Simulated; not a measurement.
Take LaRu2 in the cubic Laves (MgCu2 type) structure (space group Fd-3m, No. 227; a = 7.601 Å) as the base.

Calculations: PBEsol (plane waves to 420 eV, PAW, scalar-relativistic without spin-orbit coupling).

One change was made to it. Results:

```tsv
quantity	base	after
shortest interatomic distance	2.687 Å	2.525 Å
density	10.32 g/cm³	9.36 g/cm³
```

**Question.** Which change produced these results?
A. Ru → Pb
B. Ru → Co
C. Ru → Ir

**Answer.** B, Ru → Co. For comparison, the shortest interatomic distance in the other runs: Ru → Ir gives 2.701 Å; Ru → Pb gives 3.199 Å.

The magnetic state is the one reached from the starting moments; the real material's order can differ, and small cells can't hold many antiferromagnetic ones. Stability against distortions was not tested. As relaxed here, LaPb2 is a hypothetical phase, not in the database extracts checked. For LaCo2 in this form, whether it has been made was not checked. Starting moments died away, wholly or in part, for Ru → Co; another magnetic solution may exist. Spin-polarised in the final run: LaCo2; the other runs are not.

The program is a first-principles code.
